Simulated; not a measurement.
A computed series for ZnF2: response to strain

Take ZnF$_{2}$ in the rutile structure (space group P4_2/mnm, No. 136; a = 4.717 Å, c = 3.129 Å) as the base. Axes: x, y, z lie along a, b, c of the conventional cell.

Strains are applied to the cell and any free atomic positions relax.

The values are results of PBEsol, no SOC, not measurements.

Notes on the quantities. energy relative to the base: free energy F; pressure: mean of the normal stresses, compression positive.

| case | energy relative to the base | pressure | band gap | shortest interatomic distance |
|---|---|---|---|---|
| base | 0 meV/atom | 0.00 GPa | 3.45 eV | 202.7 pm |
| tensor shear ε_xz = +1.33 % | +0.9 meV/atom | 0.03 GPa | 3.45 eV | 202.7 pm |
| tensor shear ε_xz = +1.67 % | +1.4 meV/atom | 0.04 GPa | 3.45 eV | 202.5 pm |
| tensor shear ε_xz = +2.00 % | +2.0 meV/atom | 0.06 GPa | 3.44 eV | 202.2 pm |
| tensor shear ε_xz = +1.00 % | +0.5 meV/atom | 0.02 GPa | 3.45 eV | 202.7 pm |
| tensor shear ε_xz = +0.33 % | 0.0 meV/atom | 0.01 GPa | 3.45 eV | 202.7 pm |
| tensor shear ε_xz = +0.67 % | +0.2 meV/atom | 0.01 GPa | 3.45 eV | 202.7 pm |

Stability against distortions was not tested.
